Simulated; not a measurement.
For Nb2InC (P6_3/mmc), PBEsol, DFPT electron-phonon coupling, linearised Boltzmann equation gives a transport coupling λ_tr = 0.353 and a Drude plasma energy ħω_p = 4.62 eV along x (a = (3.16, 0.00, 0.00) Å; b = (-1.58, 2.74, 0.00) Å; c = (0.00, 0.00, 14.31) Å).

### Question
Estimate the resistivity at 300 K from the high-temperature formula ρ = 2π λ_tr k_B T / (ħ ε₀ ω_p²), and say how the full Boltzmann solution compares.

### Answer
The scattering rate is 1/τ = 2π λ_tr k_B T/ħ = 8.71e13 s⁻¹ and ω_p = 7.02e15 s⁻¹, so ρ ≈ 20.0 μΩ·cm. The Boltzmann solution gives 17.2 μΩ·cm, 0.86 times the estimate; it lies lower because k_BT is not large against the phonon energies and the solution lets the distribution adjust.

A metal at this level (no band gap). Only scattering by harmonic phonons is included (no impurities, grain boundaries, electron-electron scattering or thermal expansion). Spin-orbit coupling is left out. Halving the electron mesh (32x32x8) moves the resistivity by up to 1 % at 300 K, the coupling by up to 2 %. Smearing 0.20 eV; phonons on a 5x5x1 q mesh, which this run doesn't test.

Computed structure with no diffraction record at hand here (it may be known, metastable or hypothetical): Nb2InC (P6_3/mmc).
